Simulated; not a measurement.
Consider interstitial H in spinel MgAl2O4 with all lengths changed by +1 %, charge state +1. Method: PBE, PAW (plane waves to 420 eV).

Settings: 56 host sites, the strained lattice (strain from the relaxed PBE one, atoms relaxed), a 2×2×2 k-point mesh shifted by half a step, smearing 0.01 eV, spin-restricted, no image-charge correction. Energies are static. The charge state is imposed; whether it is stable for some Fermi level was not computed. Sites that were not tried may lie lower.

Relaxed starting cell (atoms counted from 1):

```yaml
crystal:
  lattice:
    - [8.25058, 0.00000, 0.00000]
    - [0.00000, 8.25058, 0.00000]
    - [0.00000, 0.00000, 8.25058]
  atoms:
    - { symbol: Mg, position: [0.99894, 0.99686, 0.49446] }
    - { symbol: Mg, position: [0.25179, 0.75006, 0.25072] }
    - { symbol: Al, position: [0.37485, 0.12499, 0.36698] }
    - { symbol: Al, position: [0.62561, 0.87410, 0.37301] }
    - { symbol: Al, position: [0.87603, 0.87495, 0.12451] }
    - { symbol: Al, position: [0.12574, 0.12466, 0.12502] }
    - { symbol: O, position: [0.11322, 0.88855, 0.11117] }
    - { symbol: O, position: [0.36379, 0.13770, 0.13739] }
    - { symbol: O, position: [0.60744, 0.11360, 0.39762] }
    - { symbol: O, position: [0.14091, 0.36103, 0.13758] }
    - { symbol: O, position: [0.39137, 0.88862, 0.39275] }
    - { symbol: O, position: [0.36163, 0.35906, 0.36068] }
    - { symbol: O, position: [0.88956, 0.11084, 0.11171] }
    - { symbol: O, position: [0.13947, 0.13756, 0.35912] }
    - { symbol: Mg, position: [0.99990, 0.50222, 0.00203] }
    - { symbol: Mg, position: [0.24077, 0.27014, 0.76590] }
    - { symbol: Al, position: [0.37792, 0.62393, 0.87886] }
    - { symbol: Al, position: [0.62848, 0.37489, 0.87650] }
    - { symbol: Al, position: [0.87785, 0.37735, 0.62509] }
    - { symbol: Al, position: [0.12508, 0.62422, 0.62393] }
    - { symbol: O, position: [0.11099, 0.39122, 0.61046] }
    - { symbol: O, position: [0.36415, 0.63135, 0.63877] }
    - { symbol: O, position: [0.61381, 0.61065, 0.88945] }
    - { symbol: O, position: [0.14573, 0.86508, 0.63697] }
    - { symbol: O, position: [0.39358, 0.39078, 0.89258] }
    - { symbol: O, position: [0.36491, 0.85812, 0.85843] }
    - { symbol: O, position: [0.88972, 0.61303, 0.61112] }
    - { symbol: O, position: [0.14090, 0.63843, 0.85937] }
    - { symbol: Mg, position: [0.50202, 0.99919, 0.99717] }
    - { symbol: Mg, position: [0.75271, 0.74984, 0.75243] }
    - { symbol: Al, position: [0.87915, 0.12493, 0.87754] }
    - { symbol: Al, position: [0.12778, 0.87408, 0.87647] }
    - { symbol: Al, position: [0.38557, 0.85430, 0.62512] }
    - { symbol: Al, position: [0.64588, 0.12343, 0.62627] }
    - { symbol: O, position: [0.61131, 0.89304, 0.61456] }
    - { symbol: O, position: [0.87007, 0.13813, 0.63882] }
    - { symbol: O, position: [0.11395, 0.11113, 0.88988] }
    - { symbol: O, position: [0.64062, 0.35620, 0.63908] }
    - { symbol: O, position: [0.89222, 0.88934, 0.88846] }
    - { symbol: O, position: [0.86425, 0.36064, 0.86079] }
    - { symbol: O, position: [0.35658, 0.11380, 0.61180] }
    - { symbol: O, position: [0.64138, 0.13747, 0.85783] }
    - { symbol: Mg, position: [0.50368, 0.49435, 0.49802] }
    - { symbol: Mg, position: [0.75062, 0.24937, 0.25161] }
    - { symbol: Al, position: [0.87536, 0.62502, 0.37494] }
    - { symbol: Al, position: [0.12550, 0.37545, 0.37372] }
    - { symbol: Al, position: [0.37761, 0.37593, 0.12670] }
    - { symbol: Al, position: [0.62669, 0.62498, 0.12585] }
    - { symbol: O, position: [0.61354, 0.38828, 0.11241] }
    - { symbol: O, position: [0.86156, 0.64011, 0.13984] }
    - { symbol: O, position: [0.11194, 0.61215, 0.38918] }
    - { symbol: O, position: [0.63921, 0.86256, 0.13936] }
    - { symbol: O, position: [0.88979, 0.38893, 0.38947] }
    - { symbol: O, position: [0.85918, 0.86172, 0.36094] }
    - { symbol: O, position: [0.39108, 0.61170, 0.11275] }
    - { symbol: O, position: [0.63927, 0.63934, 0.36266] }
    - { symbol: H, position: [0.24967, 0.05815, 0.61714] }
```
Cell charge +1.

End state 1 differs by these moves (Å; atoms that move under 0.08 Å are left out):

```json
[
 {"atom": "1", "element": "Mg", "Δx": "-0.14", "Δy": "0.11", "Δz": "-0.08"},
 {"atom": "16", "element": "Mg", "Δx": "0.11", "Δy": "-0.14", "Δz": "-0.08"},
 {"atom": "20", "element": "Al", "Δx": "0.02", "Δy": "-0.15", "Δz": "0.00"},
 {"atom": "21", "element": "O", "Δx": "0.02", "Δy": "-0.08", "Δz": "0.01"},
 {"atom": "22", "element": "O", "Δx": "-0.05", "Δy": "0.07", "Δz": "-0.02"},
 {"atom": "24", "element": "O", "Δx": "-0.07", "Δy": "0.25", "Δz": "0.01"},
 {"atom": "33", "element": "Al", "Δx": "0.10", "Δy": "0.10", "Δz": "0.00"},
 {"atom": "34", "element": "Al", "Δx": "-0.15", "Δy": "0.02", "Δz": "0.00"},
 {"atom": "35", "element": "O", "Δx": "0.07", "Δy": "-0.05", "Δz": "-0.02"},
 {"atom": "36", "element": "O", "Δx": "-0.08", "Δy": "0.02", "Δz": "0.01"},
 {"atom": "41", "element": "O", "Δx": "0.25", "Δy": "-0.07", "Δz": "0.01"},
 {"atom": "57", "element": "H", "Δx": "-0.46", "Δy": "-0.46", "Δz": "0.13"}
]
```

Question: What forward and backward barriers to end state 1 does PBE, PAW give?

Answer: forward 0.28 eV, backward 0.28 eV; at the saddle point atom 57 has neighbours Al at 1.86; 2 O at 1.25 Å. The saddle point's order was not checked, and it lies on a symmetry element of the cell, where a band can be held.
